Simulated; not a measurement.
```xyz
57
Lattice="8.6926 0.0000 0.0000 -4.3463 7.5280 0.0000 0.0000 0.0000 31.2230" Properties=species:S:1:pos:R:3 pbc="T T T"
Se     1.8606     0.3579     9.0663
Se     1.2445     3.5843     9.0690
Se     0.6199     6.8136     9.0690
Se     4.3463     2.5093     9.0680
Se     3.7259     5.7377     9.0663
Se     7.4523     1.4324     9.0663
Se    -1.8645     4.6580     9.0690
W      0.6203     1.7897    10.7520
W      0.0000     5.0186    10.7489
W      3.7191     0.7189    10.7523
W      3.1093     3.9477    10.7523
W      2.4862     7.1704    10.7520
W      6.2104     2.8614    10.7523
W     -3.1065     6.0959    10.7520
Se     1.8589     0.3599    12.4526
Se     1.2467     3.5941    12.4416
Se     0.6104     6.8106    12.4416
Se     4.3463     2.5093    12.4502
Se     3.7285     5.7381    12.4526
Se     7.4514     1.4299    12.4526
Se    -1.8570     4.6513    12.4416
Al     0.0132     1.6682    15.3265
Al    -1.4500     4.1757    15.2800
Al    -2.9081     6.6824    15.3265
Al     2.8995     1.6663    15.3349
Al     1.4550     4.1844    15.2800
Al    -0.0050     6.6959    15.2800
Al     5.7998     1.6779    15.3349
Al     4.3396     4.1838    15.3349
Al     2.8950     6.7053    15.3265
Al     0.0089     3.3487    17.5726
Al    -1.4507     5.8459    17.5726
Al     1.4533     0.8285    17.5805
Al     2.8952     3.3473    17.5869
Al     1.4418     5.8613    17.5726
Al     4.3461     0.8337    17.5869
Al     5.7975     3.3470    17.5869
Al     4.3371     5.8551    17.5805
Al     7.2484     0.8444    17.5805
Al     1.4488     2.5093    19.8111
Al     0.0000     5.0186    19.8124
Al     2.8975     0.0000    19.8119
Al     4.3463     2.5093    19.8082
Al     2.8975     5.0186    19.8119
Al     5.7950     0.0000    19.8111
Al    -1.4488     2.5093    19.8119
Al    -2.8975     5.0186    19.8111
Al     0.0000     0.0000    19.8147
Al     0.0000     1.6729    22.0863
Al    -1.4488     4.1822    22.0820
Al    -2.8975     6.6915    22.0863
Al     2.8975     1.6729    22.0831
Al     1.4488     4.1822    22.0820
Al     0.0000     6.6915    22.0820
Al     5.7950     1.6729    22.0831
Al     4.3463     4.1822    22.0831
Al     2.8975     6.6915    22.0863
```

Level of theory: PBE+D3(BJ) (plane waves to 420 eV, PAW). Spin–orbit coupling is left out; with elements this heavy it can move edges by tenths of an eV. Its k-point mesh 5×5×1, Fermi–Dirac width 0.05 eV. A dipole correction is on.

Name the layers and their stacking, and give its binding and band alignment.

Al-slab (3×3) on WSe2 (√7×√7), twisted by 19.1° (WSe2 trigonal-prismatic (1H); the planes next to the gap being Se below and Al above; layers strained to one cell); the local minimum reached from a spacing of 2.9 Å, and another start can end elsewhere.
```
Item                                                                                                                        Value
---------------------------------------------------------------------------------------------------------------  ----------------
step of the vacuum level across the stack (top less bottom)                                                               0.00 eV
in-plane strain of Al-slab against the same thin slab relaxed alone                                                        +5.1 %
interaction energy of the frozen layers                                                                              -44.0 meV/Å²
interaction energy without the D3 term at this geometry                                                               -3.7 meV/Å²
work functions of the lower and upper faces                                                                      3.92 and 3.93 eV
electron and hole barriers of WSe2, by shifting the isolated sheet's edges rigidly with the potential inside it  0.48 and 1.15 eV
work function of the free Al-slab face                                                                                    3.95 eV
electron barrier by the Schottky–Mott rule, from the layers frozen as in the stack                                        0.54 eV
```
